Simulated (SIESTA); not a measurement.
# Several settings converged on BAs (R3m, 2 atoms in the cell)

```
CELL_PARAMETERS angstrom
      0.00000     2.38283     2.38283
      2.38283     0.00000     2.38283
      2.38283     2.38283     0.00000
ATOMIC_POSITIONS crystal
  B  0.00606 0.00606 0.00606
  As 0.25000 0.25000 0.25000
```

Base method: GGA PBE, numerical atomic orbitals TZP, PseudoDojo PBE standard norm-conserving potentials (rewritten from UPF to PSML) in SIESTA 5.4.2.

Base settings: XC.functional = GGA; XC.authors = PBE; potentials = PseudoDojo PBE standard; PAO.BasisSize = TZP; PAO.EnergyShift = 0.005 Ry; MeshCutoff = 400 Ry; kgrid.MonkhorstPack = 3 3 3; OccupationFunction = FD; ElectronicTemperature = 0.02 eV; MaxSCFIterations = 150.

**The cutoff of the real-space grid**

The k-point mesh stays at the base's, so the ladder's end is converged at best in this setting alone.

Only quantities that move along the ladder and can be compared are tabulated; the gap is left out on so coarse a k-point mesh.

```tsv
MeshCutoff	free energy less the last step's (meV/atom)	pressure (GPa)	largest difference of a force vector from the last step's (eV/Å)
140 Ry (146 Ry used)	-140.61	12.89	0.012
160 Ry (210 Ry used)	-53.50	11.67	0.008
220 Ry (329 Ry used)	-15.08	10.94	0.004
360 Ry (374 Ry used)	-10.24	10.83	0.002
400 Ry (473 Ry used)	-5.01	10.77	0.001
480 Ry (584 Ry used)	-2.52	10.61	0.000
960 Ry (1065 Ry used)	0.00	10.62	0.000
```

Coarsest MeshCutoff that holds the forces within 0.005 eV/Å of the last step, with all finer ones: 220 Ry (329 Ry used); the step before is off by 0.008 eV/Å.

Coarsest MeshCutoff that holds the pressure within 0.1 GPa of the last step, with all finer ones: 480 Ry (584 Ry used); the step before is off by 0.15 GPa.

Coarsest MeshCutoff that holds the free energy within 2 meV/atom: not settled: the last two steps still differ by 2.5 meV/atom, over half the tolerance, so the ladder does not show it.

**The cutoff for other potential files**

Level: DFT, GGA PBE, numerical atomic orbitals TZP, PseudoDojo PBE stringent norm-conserving potentials (rewritten from UPF to PSML).

In this ladder: pseudopotentials = PseudoDojo PBE stringent.

The k-point mesh stays at the base's, so the ladder's end is converged at best in this setting alone.

Only quantities that move along the ladder and can be compared are tabulated; the gap is left out on so coarse a k-point mesh.

| MeshCutoff | free energy less the last step's (meV/atom) | pressure (GPa) | largest difference of a force vector from the last step's (eV/Å) |
|---|---|---|---|
| 180 Ry (210 Ry used) | -93.53 | 5.72 | 0.024 |
| 280 Ry (329 Ry used) | -21.42 | 4.05 | 0.005 |
| 340 Ry (374 Ry used) | -11.13 | 3.59 | 0.003 |
| 400 Ry (473 Ry used) | -3.78 | 3.50 | 0.004 |
| 800 Ry (841 Ry used) | 0.00 | 3.36 | 0.000 |

Coarsest MeshCutoff that holds the free energy within 5 meV/atom: not settled: the last two steps still differ by 3.8 meV/atom, over half the tolerance, so the ladder does not show it.

Coarsest MeshCutoff that holds the pressure within 0.5 GPa of the last step, with all finer ones: 340 Ry (374 Ry used); the step before is off by 0.69 GPa.

Coarsest MeshCutoff that holds the forces within 0.01 eV/Å of the last step, with all finer ones: 280 Ry (329 Ry used); the step before is off by 0.024 eV/Å.

On the base run: the starting cell has typed, rounded lattice constants, without a prior relaxation at this level. Its lattice was rescaled by up to half a per cent. One atom was moved a little off its site on purpose. Values carry the incompleteness of an atom-centred basis. In the base run, with a pressure of about 11 GPa the cell is away from its equilibrium volume at this level. In the base run, forces exceed 1 eV/Å.

Left out of this page: 2 runs of the series outside the window shown, repeating another row's setting, or not comparable.
